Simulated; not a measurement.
# S on the Se site in monolayer 1H WSe2

Computed with PBE, PAW (plane waves to 420 eV). Details: 48-site cell; 3×3×1 Γ-centred k-points; start: the Se site; no spin–orbit coupling; not converged in cell size.

Neighbours after relaxation, in Å: of the S atom: W 2.42, W 2.42, W 2.42.

Formation energies E_f are those of the neutral cell. Chemical conditions: Se-rich (Δμ(Se) = 0.00 eV, Δμ(S) = -0.42 eV, bounded by bulk 2H WS2; only phases computed here count, gases as isolated molecules at 0 K); W-rich (Δμ(Se) = -0.84 eV, Δμ(S) = -1.26 eV, bounded by bulk 2H WS2; only phases computed here count, gases as isolated molecules at 0 K). Reference phases: S: S8 molecule in a box, Se: trigonal Se.

| charge | moment (μB) | point group | largest move off a lattice site (Å) | E_f, Se-rich (eV) | E_f, W-rich (eV) |
|---|---|---|---|---|---|
| 0 | not spin-polarised | C3v | 0.19 | 0.01 | 0.01 |

Point groups are those of the whole cell at tolerances of 0.03 and 0.1 Å ("near" where only the looser one holds); none is given for unsettled states.

All states together cost around 40 core-minutes (rough).
